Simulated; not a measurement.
End structure of OH on the 1x1 (0001) surface of hexagonal WC (cut with top plane W), one in a 1x1 cell, started at the site 'top W':

Host crystal: hexagonal WC, a metal or without a clear band gap (PBE).

```xyz
9
Lattice="2.9221 0.0000 0.0000 -1.4610 2.5306 0.0000 0.0000 0.0000 28.0000" Properties=species:S:1:pos:R:3 pbc="T T T"
W      0.0000     0.0000     9.7753
C      1.4610     0.8435    11.1335
W      0.0000     0.0000    12.5749
C      1.4602     0.8442    13.9908
W     -0.0029     0.0020    15.4242
C      1.4650     0.8409    16.8490
W      0.0006     0.0018    18.2865
O      2.9464    -0.0115    20.2194
H      3.7256    -0.4327    20.6396
```

Set-up: 9 atoms, 8.4 Å thick at the start under the adsorbate (thin: gaps and levels are the slab's own); mesh 12x12x1; 0.1 eV smearing; dipole correction on; 3 atoms held, the rest relaxed; no symmetry held; spin-polarised, no spin-orbit, no U, no dispersion correction. The starting moment vanished. At the end it is bonded to W. In PBE this state lies 0.07 eV over the lowest of the starts that converged ('bridge W-W (span 2.9 Å)').

A negative adsorption energy means that the adsorbate is more stable on the surface than in its reference.

What work function of the top face does PBE run with an electronic-structure code give?

4.75 eV

Give the change of the work function at the level PBE.

-0.15 eV

Estimate the adsorption energy against H2O(g) − ½ H2(g) that PBE returns for this input.

-0.59 eV

Give the change of the step from the bottom to the top vacuum level, against the clean slab at the level PBE.

-0.18 eV
